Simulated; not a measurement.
Consider a 9-atom supercell of MoS2 in the 3R-MoS2 type structure (space group R3m, No. 160; a = 3.1754 Å, c = 18.5860 Å (hexagonal axes); layered, stacked along the Cartesian z axis) at its relaxed geometry. The supercell is one layer thick, with in-plane vectors of 5.50 Å, so that a defect repeats in every layer.

Method: plane-wave PAW DFT at the r2SCAN+rVV10 level (unnamed code 500 eV), scalar-relativistic without spin-orbit coupling, earlier PAW set.

For the base:

The pressure comes out as 0.0 GPa. The mean distance from the defect site to its nearest host atoms is 2.40 Å.

Now apply this change: a neutral S vacancy, atoms relaxed at fixed cell, starting from a slightly rattled geometry.

Problem. What does the calculation give for the pressure after the change?

Solution. The pressure goes from zero to -4.5 GPa.

Problem. How does this affect the mean distance from the defect site to its nearest host atoms?

Solution. The mean distance from the defect site to its nearest host atoms goes up only slightly, by about 0.01 Å.

The cell is small, so the values are those of an ordered compound at a high defect concentration; dilute-limit values will differ. Starting moments died away, wholly or in part, for S vacancy; another magnetic solution may exist. The defect cell is spin-polarised and ends with 0.0 μB.
